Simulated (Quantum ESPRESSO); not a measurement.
## Input and output of a self-consistent single point for CaS (Fm-3m, 2 atoms in the cell) (Quantum ESPRESSO)

Level of theory: PBEsol, SSSP 1.1.2 efficiency (PBE) pseudopotentials (plane waves; Quantum ESPRESSO).

The input file:

```fortran
&control
 calculation = 'scf',
 prefix = 'pwscf',
 outdir = './tmp',
 pseudo_dir = './',
 verbosity = 'high',
 tprnfor = .true.,
 tstress = .true.,
/
&system
 ibrav = 0,
 nat = 2,
 ntyp = 2,
 ecutwfc = 40,
 ecutrho = 320,
 occupations = 'fixed',
 nbnd = 12,
 input_dft = 'pbesol',
/
&electrons
 conv_thr = 1e-8,
 mixing_beta = 0.7,
/
ATOMIC_SPECIES
Ca    40.0780  Ca_pbe_v1.uspp.F.UPF
S     32.0600  s_pbe_v1.4.uspp.F.UPF
CELL_PARAMETERS angstrom
   0.0000000000     2.8523750000     2.8523750000
   2.8523750000     0.0000000000     2.8523750000
   2.8523750000     2.8523750000     0.0000000000
ATOMIC_POSITIONS crystal
Ca    0.0000000000    0.0000000000    0.0000000000
S     0.5000000000    0.5000000000    0.5000000000
K_POINTS automatic
8 8 8  0 0 0
```

The program printed (abridged):

```
     Message from routine setup:
     using ibrav=0 with symmetry is DISCOURAGED, use correct ibrav instead
     G-vector sticks info
     --------------------
     sticks:   dense  smooth     PW     G-vecs:    dense   smooth      PW
     Sum        1285     649    199                30395    10777    1893

     bravais-lattice index     =            0
     lattice parameter (alat)  =       7.6229  a.u.
     unit-cell volume          =     313.2178 (a.u.)^3
     number of atoms/cell      =            2
     number of atomic types    =            2
     number of electrons       =        16.00
     number of Kohn-Sham states=           12
     kinetic-energy cutoff     =      40.0000  Ry
     charge density cutoff     =     320.0000  Ry
     scf convergence threshold =      1.0E-08
     mixing beta               =       0.7000
     number of iterations used =            8  plain     mixing
     Exchange-correlation= PBESOL
                           (   1   4  10   8   0   0   0)

     crystal axes: (cart. coord. in units of alat)
               a(1) = (   0.000000   0.707107   0.707107 )
               a(2) = (   0.707107   0.000000   0.707107 )
               a(3) = (   0.707107   0.707107   0.000000 )

     reciprocal axes: (cart. coord. in units 2 pi/alat)
               b(1) = ( -0.707107  0.707107  0.707107 )
               b(2) = (  0.707107 -0.707107  0.707107 )
               b(3) = (  0.707107  0.707107 -0.707107 )

     ./Ca_pbe_v1.uspp.F.UPF
     Pseudo is Ultrasoft + core correction, Zval = 10.0
     Using radial grid of  845 points,  6 beta functions with:
     Q(r) pseudized with  8 coefficients,  rinner =    1.500   1.500   1.500
                                                       1.500   1.500

     ./s_pbe_v1.4.uspp.F.UPF
     Pseudo is Ultrasoft + core correction, Zval =  6.0
     Using radial grid of  907 points,  6 beta functions with:
     Q(r) pseudized with  8 coefficients,  rinner =    1.300   1.300   1.300
                                                       1.300   1.300

     atomic species   valence    mass     pseudopotential
     Ca               10.00    40.07800     Ca( 1.00)
     S                 6.00    32.06000     S ( 1.00)

     48 Sym. Ops., with inversion, found

   Cartesian axes

     site n.     atom                  positions (alat units)
         1        Ca     tau(   1) = (   0.0000000   0.0000000   0.0000000  )
         2        S      tau(   2) = (   0.7071068   0.7071068   0.7071068  )

   Crystallographic axes

     site n.     atom                  positions (cryst. coord.)
         1        Ca     tau(   1) = (  0.0000000  0.0000000  0.0000000  )
         2        S      tau(   2) = (  0.5000000  0.5000000  0.5000000  )

     number of k points=    29
                       cart. coord. in units 2pi/alat
        k(    1) = (   0.0000000   0.0000000   0.0000000), wk =   0.0039062
        k(    2) = (   0.0883883   0.0883883  -0.0883883), wk =   0.0312500
        k(    3) = (   0.1767767   0.1767767  -0.1767767), wk =   0.0312500
   [... 26 lines left out ...]

     Dense  grid:    30395 G-vectors     FFT dimensions: (  45,  45,  45)

     Smooth grid:    10777 G-vectors     FFT dimensions: (  32,  32,  32)

     Initial potential from superposition of free atoms

     starting charge      15.9945, renormalised to      16.0000

     Self-consistent Calculation

     iteration #  1     ecut=    40.00 Ry     beta= 0.70
     Davidson diagonalization with overlap

---- Real-time Memory Report at c_bands before calling an iterative solver
           144 MiB given to the printing process from OS
            31 MiB allocation reported by mallinfo(arena+hblkhd)
------------------
     ethr =  1.00E-02,  avg # of iterations =  2.7

     Threshold (ethr) on eigenvalues was too large:
     Diagonalizing with lowered threshold

     Davidson diagonalization with overlap

---- Real-time Memory Report at c_bands before calling an iterative solver
           152 MiB given to the printing process from OS
            39 MiB allocation reported by mallinfo(arena+hblkhd)
------------------
     ethr =  4.28E-04,  avg # of iterations =  2.2

     total energy              =     -99.06678282 Ry
     estimated scf accuracy    <       0.06394774 Ry

     iteration #  2     ecut=    40.00 Ry     beta= 0.70
     Davidson diagonalization with overlap

---- Real-time Memory Report at c_bands before calling an iterative solver
           158 MiB given to the printing process from OS
            44 MiB allocation reported by mallinfo(arena+hblkhd)
------------------
     ethr =  4.00E-04,  avg # of iterations =  2.6

     total energy              =     -99.08256055 Ry
     estimated scf accuracy    <       0.02504696 Ry

     iteration #  3     ecut=    40.00 Ry     beta= 0.70
     Davidson diagonalization with overlap

---- Real-time Memory Report at c_bands before calling an iterative solver
           158 MiB given to the printing process from OS
            45 MiB allocation reported by mallinfo(arena+hblkhd)
------------------
     ethr =  1.57E-04,  avg # of iterations =  2.6

     total energy              =     -99.08779647 Ry
     estimated scf accuracy    <       0.00040075 Ry

   [... 3 blocks of this kind left out ...]

     iteration #  7     ecut=    40.00 Ry     beta= 0.70
     Davidson diagonalization with overlap

---- Real-time Memory Report at c_bands before calling an iterative solver
           160 MiB given to the printing process from OS
            46 MiB allocation reported by mallinfo(arena+hblkhd)
------------------
     ethr =  6.14E-09,  avg # of iterations =  2.6

     total energy              =     -99.08794855 Ry
     estimated scf accuracy    <       0.00000024 Ry

     iteration #  8     ecut=    40.00 Ry     beta= 0.70
     Davidson diagonalization with overlap

---- Real-time Memory Report at c_bands before calling an iterative solver
           160 MiB given to the printing process from OS
            46 MiB allocation reported by mallinfo(arena+hblkhd)
------------------
     ethr =  1.48E-09,  avg # of iterations =  2.0

     End of self-consistent calculation

          k = 0.0000 0.0000 0.0000 (  1363 PWs)   bands (ev):

   -33.1500 -14.1559 -14.1559 -14.1559  -5.4274   5.9067   5.9067   5.9067
     9.8257  10.0059  10.0059  10.0059

     occupation numbers
     1.0000   1.0000   1.0000   1.0000   1.0000   1.0000   1.0000   1.0000
     0.0000   0.0000   0.0000   0.0000

          k = 0.0884 0.0884-0.0884 (  1345 PWs)   bands (ev):

   -33.1483 -14.1816 -14.1578 -14.1578  -5.3192   5.2260   5.6803   5.6803
     9.9607  10.2373  10.2373  10.6482

     occupation numbers
     1.0000   1.0000   1.0000   1.0000   1.0000   1.0000   1.0000   1.0000
     0.0000   0.0000   0.0000   0.0000

   [... 27 blocks of this kind left out ...]

     highest occupied, lowest unoccupied level (ev):     5.9067    8.1599

!    total energy              =     -99.08794858 Ry
     estimated scf accuracy    <          8.4E-09 Ry

     The total energy is the sum of the following terms:
     one-electron contribution =     -27.84005003 Ry
     hartree contribution      =      18.89797304 Ry
     xc contribution           =     -20.17554292 Ry
     ewald contribution        =     -69.97032866 Ry

     convergence has been achieved in   8 iterations

     Forces acting on atoms (cartesian axes, Ry/au):

     atom    1 type  1   force =     0.00000000    0.00000000    0.00000000
     atom    2 type  2   force =     0.00000000   -0.00000000    0.00000000

     Total force =     0.000000     Total SCF correction =     0.000000

          total   stress  (Ry/bohr**3)                   (kbar)     P=      -21.29
  -0.00014476  -0.00000000  -0.00000000          -21.29       -0.00       -0.00
  -0.00000000  -0.00014476  -0.00000000           -0.00      -21.29       -0.00
  -0.00000000  -0.00000000  -0.00014476           -0.00       -0.00      -21.29

   JOB DONE.
```

The run converged in 8 iterations.

The starting cell comes from a database of computed structures (which also holds hypothetical and non-ambient phases and stackings), without a prior relaxation at this level.
